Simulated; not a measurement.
A self-consistent single point of Y3GaC (P1, 5 atoms in the cell) with the unnamed code.

Computed with PBEsol with spin-orbit coupling, PAW files made with PBE (plane waves; the unnamed code).

```
CELL_PARAMETERS angstrom
      4.85429     0.00000     0.00000
      0.00000     4.85429     0.00000
      0.00000     0.00000     4.85429
ATOMIC_POSITIONS crystal
  Y  0.50274 0.00490 0.49790
  Y  0.98793 0.48695 0.48296
  Y  0.49018 0.51119 0.99432
  Ga 0.00719 0.98888 0.01036
  C  0.51197 0.50809 0.51446
```

Reference input (self-consistent single point, DFT, PBEsol, plane waves, PAW files made with PBE): basis.ecutwfc = 420 eV; kpoints.mp_grid.grid = 4 4 4; hamiltonian.xc = pbesol; hamiltonian.pseudopotentials = {kind: paw} (an earlier, softer set of the program's PAW files); scf.occupations.method = fermi_dirac; scf.occupations.width = 0.1 eV. This run's input differs from it in these lines:

Unnamed-code input:
```diff
@@ -18,3 +18,6 @@
   xc: pbesol
-  pseudopotentials: { paw: { folder: ./paw }, kind: paw }
+  pseudopotentials: { paw: { folder: ./paw }, kind: paw_fr }
+magnetization:
+  noncollinear: true
+  spin_orbit: true
 scf:
```

The program printed (abridged):

```
SCF iter   1: F=—  HF=-15382.006478 eV  |F-HF|=—  |Δ(HF+E_count)|=         —  Δρ=5.74e-2  dr2=9.40e0  dr2_m=0.00e0 (ungated)  ethr=3.10e-3  |M|=0.00e0 ∫|m|=0.00e0 μB  |m|>n=0.0e0 m-floor=0.0e0 τ_xc=0.0e0  β_m=0.30  ⟨swp⟩=5.4  Hψ=10271  notcnv=0
all-band conjugate gradients solve this SCF's bands
preconditioner: auto → Kerker (q_TF=auto, 2.377 Å⁻¹)
spin=Noncollinear: Kerker preconditioning applied to the charge; magnetization (m_x, m_y, m_z) channels mix plain (no charge-response kernel on spin).
   [... lines left out ...]
SCF iter   9: F=—  HF=-15379.865280 eV  |F-HF|=—  |Δ(HF+E_count)|=   3.39e-7  Δρ=1.18e-5  dr2=2.25e-7  dr2_m=0.00e0 (ungated)  ethr=4.87e-9  |M|=0.00e0 ∫|m|=0.00e0 μB  |m|>n=0.0e0 m-floor=0.0e0 τ_xc=0.0e0  β_m=0.96  ⟨swp⟩=2.0  Hψ=2766  notcnv=0
SCF iter  10: F=-15379.865280 eV  HF=-15379.865280 eV  |F-HF|=3.46e-11  |Δ(HF+E_count)|=   1.73e-8  Δρ=2.37e-6  dr2=4.23e-9  dr2_m=0.00e0 (ungated)  ethr=2.00e-10  |M|=0.00e0 ∫|m|=0.00e0 μB  |m|>n=0.0e0 m-floor=0.0e0 τ_xc=0.0e0  ⟨swp⟩=6.5  Hψ=7829  notcnv=0
SCF 1 converged in 10 iterations: F = -15379.865280 eV  dr2 = 4.23e-9
Magnetization: |M| = 0.0000 μB,  M = (+0.0000, +0.0000, +0.0000) μB
Absolute magnetization: 0.0000 μB (∫|m|)
  site 0: m = (+0.0000, +0.0000, +0.0000) μB, |m| = 0.0000 μB  (R = 1.00 Å)
  site 1: m = (+0.0000, +0.0000, +0.0000) μB, |m| = 0.0000 μB  (R = 0.96 Å)
  site 2: m = (+0.0000, +0.0000, +0.0000) μB, |m| = 0.0000 μB  (R = 0.96 Å)
  site 3: m = (+0.0000, +0.0000, +0.0000) μB, |m| = 0.0000 μB  (R = 1.36 Å)
  site 4: m = (+0.0000, +0.0000, +0.0000) μB, |m| = 0.0000 μB  (R = 0.96 Å)
Free energy (F): -15379.865280 eV
Internal energy: -15379.806043 eV  (E = F + TS)
E sigma→0 (E₀):  -15379.835661 eV
Entropy (-TS):   -0.059237 eV (-11.847 meV/atom)
Fermi energy:    9.788048 eV
--- Forces (eV/Å), atoms counted from 1 ---
   [... lines left out ...]
  atom   5  C     -0.46865949    -0.16056064    -0.50127931
--- Stress (GPa, compression-positive) ---
       -2.078000      -0.019101      -0.041462
       -0.019101      -2.315372      -0.072718
       -0.041462      -0.072718      -2.107601
  P = ⅓ Tr σ = -2.1670 GPa (-21.670 kbar)
  The stress holds the Pulay correction. Without it, at fixed plane waves, as pw.x and ABINIT print it: P = -2.2057 GPa
```

The run converged in 10 iterations. Against the reference run the pressure hardly changes (-2.15 to -2.17 GPa) and the largest force hardly changes (0.800 to 0.801 eV/Å).

The starting cell comes from a database of computed structures (which also holds hypothetical and non-ambient phases and stackings), without a prior relaxation at this level. Its atoms were displaced at random from the sites of space group no. 221. The unnamed code's pressure includes its estimate of the finite-basis (Pulay) stress.

Cost on one core of a shared machine: roughly 60 s.
